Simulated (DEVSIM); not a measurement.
Device: Mo/ZrO2/SiO2/n-Si capacitor, at 400 K.

Layer 1 from the left is ZrO2, thickness (nm) 17.0. Layer 2 from the left is SiO2, thickness (nm) 0.620. Layer 3 from the left is Si, thickness (nm) 680, Nd (cm⁻³) 7.2e17.

Metal gate on the left, work function 4.6 eV. Fixed charge at the semiconductor interface 0 cm⁻² (in units of +e); interface traps 3e11 cm⁻² eV⁻¹, uniform in energy, neutral level at 0.5 of the gap above the valence band.

Constants are typed, rounded textbook-type inputs, not results; the design itself was drawn at random and stands for no fabricated device. Values at 300 K; Nc and Nv go as T^1.5, mobilities as T to minus their exponent, the gap by Varshni's rule with the affinity fixed.

ZrO2: gap (eV) 5.7, affinity (eV) 2.6, permittivity 25. SiO2: gap (eV) 9, affinity (eV) 0.9, permittivity 3.9. Si: gap (eV) 1.124, affinity (eV) 4.05, permittivity 11.7, Nc (cm⁻³) 2.86e19, Nv (cm⁻³) 3.1e19, Varshni α (eV/K) 0.000473, Varshni β (K) 636.

Simulated with DEVSIM: 1D Poisson equation in equilibrium, Boltzmann statistics, complete ionisation; no quantum confinement or tunnelling. Metal contacts follow the ideal Schottky-Mott rule: no Fermi-level pinning, no interface dipoles.

**Question.** What does the simulation give for the minimum of the low-frequency capacitance?

**Answer.** minimum of the low-frequency capacitance 0.270 μF/cm².
